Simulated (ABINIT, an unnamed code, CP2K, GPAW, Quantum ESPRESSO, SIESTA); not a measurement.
**One structure in several programs: NbC (Fm-3m, 2 atoms in the cell)**

Self-consistent single point, at a second geometry (lattice scaled by 0.98). First geometry:

```xyz
2
Lattice="0.0000 2.2263 2.2263 2.2263 0.0000 2.2263 2.2263 2.2263 0.0000" Properties=species:S:1:pos:R:3 pbc="T T T"
Nb     0.0000     0.0000     0.0000
C      2.2263     2.2263     2.2263
```

Shared settings, as the unnamed code writes them: kpoints.mp_grid.grid = 10 10 10; scf.occupations.method = gaussian; scf.occupations.width = 0.1 eV. Potentials and cutoffs stand in the table.

| code | model | ΔF from the first geometry (meV/atom) | pressure (GPa) | cutoff |
|---|---|---|---|---|
| GPAW | PBE, GPAW PAW datasets PBE (gpaw-data 1.0.1) | 64.3 | – | 950 eV |
| ABINIT | PBE, PAW (JTH v2.0 PBE PAW) | 69.6 | 28.47 | 571 eV |
| unnamed code | PBE, PAW files | 70.6 | 29.13 | 420 eV |
| SIESTA | GGA PBE, numerical atomic orbitals DZP, PseudoDojo PBE standard norm-conserving potentials (rewritten from UPF to PSML) | 80.4 | 32.17 | grid 350 Ry |
| CP2K | PBE, GPW, DZVP-MOLOPT-PBE-GTH basis, GTH-PBE potentials (POTENTIAL_UZH) | 84.1 | 33.05 | grid 500 Ry |
| Quantum ESPRESSO | PBE, GBRV 1.5 ultrasoft (PBE) pseudopotentials | 69.0 | 28.58 | 40 Ry |

A dash marks a value that a program does not give, or that is left out as unsure.

On the unnamed code's run: spin polarisation is off.

The spread over the programs that give each value: ΔF from the first geometry within 19.8 meV/atom; pressure within 4.58 GPa.

SIESTA and CP2K use small atom-centred bases, whose incompleteness enters pressures, forces and empty levels differently from a plane-wave cutoff. The unnamed code's pressure is given at a fixed set of plane waves, as the other plane-wave codes print theirs; with its correction for the finite basis it is 29.30 GPa. The pressure of GPAW is left out: its cutoff lies under the one at which its stress was checked. In the pressure, SIESTA (by 3.59) and CP2K (by 4.47) lie more than 1 GPa from the median of the plane-wave programs.

The starting cell comes from a database of computed structures (which also holds hypothetical and non-ambient phases and stackings), without a prior relaxation at this level. Its lattice was rescaled by a random factor within 2.5 % of one. For this run, on top of that: lattice scaled by 0.98.

Left out of this page: Elk and FLEUR (not drawn, or without a comparable value).

Keys are those of the unnamed code.
